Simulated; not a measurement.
Consider interstitial Cu in cubic BaZrO3, charge state +1. The step: a concerted move, in which Cu travels most; the atom moves 2.66 Å along (0.44, -0.44, 0.00) of the unit cell; the moving atom starts with neighbours O at 1.90, O at 1.92, O at 2.22 Å and ends with O at 1.90, O at 1.92, O at 2.22 Å. A PBE band (plane-wave PAW, the Γ point alone, 60 host sites, 236 SCF runs with any check of the saddle's order, static, no finite-size correction) gives a forward barrier of 1.14 eV. The check of the saddle point's order was inconclusive. The charge state is imposed; whether it is stable for some Fermi level was not computed. Sites that were not tried may lie lower. The start lies 0.37 eV above the lowest site run (PBE).

Single points at the band's start and saddle point can refine it. Rough cost of one point, in units of the band's mean SCF on the same machine:

| Level | Cost of one point |
|---|---|
| PBE, a 2×2×2 k-point mesh shifted by half a step | about 8 |
| r2SCAN at 500 eV, the Γ point alone | about 3 |

Question: Which of these move the barrier by more than 0.1 eV, and how far does each move it?

Answer: PBE, a 2×2×2 k-point mesh shifted by half a step: -0.13 eV; r2SCAN at 500 eV, the Γ point alone: -0.03 eV. Each functional is compared with PBE at the same k-points.

The program is an electronic-structure code.
